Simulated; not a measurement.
# Cl on the 1x1 (100) surface of rock-salt LiF (cut with top plane F + Li), one in a 2x2 cell, started at the site 'hollow F-F-Li-Li'

Host crystal: rock-salt LiF, with a band gap (PBE, scalar-relativistic without spin-orbit coupling).

Method: PBE (plane waves to 420 eV, PAW).

Set-up: 33 atoms, 6.1 Å thick at the start under the adsorbate (thin: gaps and levels are the slab's own); mesh 4x4x1; 0.01 eV smearing; dipole correction on; 16 atoms held, the rest relaxed; symmetry of the start imposed; spin-polarised, ending with about 1.0 μB a cell; orders that need a larger cell were not tried, no spin-orbit, no U, no dispersion correction. At the end it sits over the hollow, with 2 F and 2 Li at nearly equal distances and no clear bond to any one of them. In PBE this state lies 0.20 eV over the lowest of the starts that converged ('bridge F-Li (span 2.0 Å)', where the adsorbate is not bonded to the surface).

```yaml
adsorption energy against ½ Cl2(g): 1.26 eV
gap_of_the_slab_on_its_k_mesh: 0.29 eV
highest_filled_level_below_the_top_vacuum_level: 7.62 eV
change_of_the_step_from_the_bottom_to_the_top_vacuum_level_against_the_clean_slab: 0.82 eV
energy_released_by_relaxation: 0.72 eV
height of the binding atom over the mean of the host atoms within 0.3 Å of the top one: 2.458 Å
magnetic_moment_of_the_cell: 1.00 μB
nearest_host_atoms_of_the_binding_atom: F at 2.83 Å, F at 2.83 Å, Li at 2.87 Å, Li at 2.87 Å
largest_move_of_a_host_atom: 0.05 Å
caution: the clean host was not checked against rearrangement in a larger or rattled cell
cost: around 14 core-minutes (rough)
```

A negative adsorption energy means that the adsorbate is more stable on the surface than in its reference.
